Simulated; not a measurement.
# Effect of biaxial strain −1.20 %, plane normal [001], relaxed out of plane on ZnF2

The reference is ZnF₂ in the rutile structure (space group P4_2/mnm, No. 136; a = 4.717 Å, c = 3.129 Å). Axes: x, y, z lie along a, b, c of the conventional cell.

Perturbation: compressive biaxial strain of 1.20 % in the plane normal to [001], as in epitaxy on a mismatched substrate; the out-of-plane cell vector and the atoms relax.

The values are results of DFT with PBEsol, PAW potentials and a 420 eV plane-wave cutoff, no spin-orbit coupling, not measurements. Γ-centred 7×7×11 mesh, Fermi–Dirac width 0.05 eV.

The volume per atom falls by 0.14 Å³, from 11.60 Å³ to 11.46 Å³ and the space group remains P4_2/mnm (No. 136). The pressure (mean of the normal stresses, compression positive) goes from zero to 1.11 GPa and the band gap drops by 0.03 eV (3.45 eV → 3.42 eV). The gap character remains direct at Γ and the width of the top valence band rises by 0.105 eV (1.21 eV → 1.31 eV). The electron mass changes from 0.40 mₑ along c, 0.44 mₑ across (at Γ) to 0.40 mₑ out of plane, 0.44 mₑ in plane (at Γ) and the valence-band top at Γ (three highest levels, from the VBM) changes from 0.00, -0.30, -0.30 eV to 0.00, -0.38, -0.38 eV. The out-of-plane strain is +1.18 % and the ratio −ε⊥/ε∥ amounts to 0.98.

Final structure (turned so that z lies along the plane normal):

```
CELL_PARAMETERS angstrom
      4.66071     0.00000     0.00000
      0.00000     4.66071     0.00000
      0.00000     0.00000     3.16534
ATOMIC_POSITIONS crystal
  Zn 0.00000 0.00000 0.00000
  Zn 0.50000 0.50000 0.50000
  F  0.30382 0.30382 0.00000
  F  0.80382 0.19618 0.50000
  F  0.19618 0.80382 0.50000
  F  0.69618 0.69618 0.00000
```

Masses are band curvatures over ±0.01 Å⁻¹ around the edge. Stability against distortions was not tested.
